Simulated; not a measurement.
Start of a relaxation of (GaAs)4/(ZnSe)10 zinc blende (110) superlattice on Ge (the substrate's cell is 0.3 % off cubic on its mesh, so the two in-plane strains differ):

```
CELL_PARAMETERS angstrom
      4.07765     0.00000     0.00000
      0.00000     5.75065     0.00000
      0.00000     0.00000    28.39911
ATOMIC_POSITIONS crystal
  Ga 0.00000 0.00000 0.00000
  As 0.50000 0.25000 0.00000
  Ga 0.50000 0.50000 0.07158
  As 0.00000 0.75000 0.07158
  Ga 0.00000 0.00000 0.14316
  As 0.50000 0.25000 0.14316
  Ga 0.50000 0.50000 0.21474
  As 0.00000 0.75000 0.21474
  Zn 0.00000 0.00000 0.28621
  Se 0.50000 0.25000 0.28621
  Zn 0.50000 0.50000 0.35758
  Se 0.00000 0.75000 0.35758
  Zn 0.00000 0.00000 0.42895
  Se 0.50000 0.25000 0.42895
  Zn 0.50000 0.50000 0.50032
  Se 0.00000 0.75000 0.50032
  Zn 0.00000 0.00000 0.57169
  Se 0.50000 0.25000 0.57169
  Zn 0.50000 0.50000 0.64305
  Se 0.00000 0.75000 0.64305
  Zn 0.00000 0.00000 0.71442
  Se 0.50000 0.25000 0.71442
  Zn 0.50000 0.50000 0.78579
  Se 0.00000 0.75000 0.78579
  Zn 0.00000 0.00000 0.85716
  Se 0.50000 0.25000 0.85716
  Zn 0.50000 0.50000 0.92853
  Se 0.00000 0.75000 0.92853
```

Level of theory: PBE (plane waves to 420 eV, PAW). Scalar-relativistic, without spin–orbit coupling. Its k-point mesh 8×6×1, Fermi–Dirac width 0.01 eV.

Held fixed: cell quantities a, b, angles; free forces relaxed under 0.02 eV/Å.

Q: What does it relax into, and how much energy is released?

A: The energy falls by 0.077 eV, and the end has space group Pmn2_1, which the start had and the run cannot lower.

```
CELL_PARAMETERS angstrom
      4.07765     0.00000     0.00000
      0.00000     5.75065     0.00000
      0.00000     0.00000    28.35719
ATOMIC_POSITIONS crystal
  Ga 0.00000 0.99558 0.00223
  As 0.50000 0.23971 0.99927
  Ga 0.50000 0.48082 0.07164
  As 0.00000 0.73078 0.07133
  Ga 0.00000 0.98082 0.14310
  As 0.50000 0.23078 0.14341
  Ga 0.50000 0.49558 0.21251
  As 0.00000 0.73971 0.21547
  Zn 0.00000 0.99568 0.28463
  Se 0.50000 0.25202 0.28666
  Zn 0.50000 0.50907 0.35786
  Se 0.00000 0.75682 0.35808
  Zn 0.00000 0.00733 0.42933
  Se 0.50000 0.25601 0.42895
  Zn 0.50000 0.50717 0.50032
  Se 0.00000 0.75591 0.50056
  Zn 0.00000 0.00718 0.57183
  Se 0.50000 0.25592 0.57164
  Zn 0.50000 0.50718 0.64291
  Se 0.00000 0.75592 0.64310
  Zn 0.00000 0.00717 0.71442
  Se 0.50000 0.25591 0.71418
  Zn 0.50000 0.50733 0.78541
  Se 0.00000 0.75601 0.78579
  Zn 0.00000 0.00907 0.85688
  Se 0.50000 0.25682 0.85666
  Zn 0.50000 0.49568 0.93011
  Se 0.00000 0.75202 0.92808
```
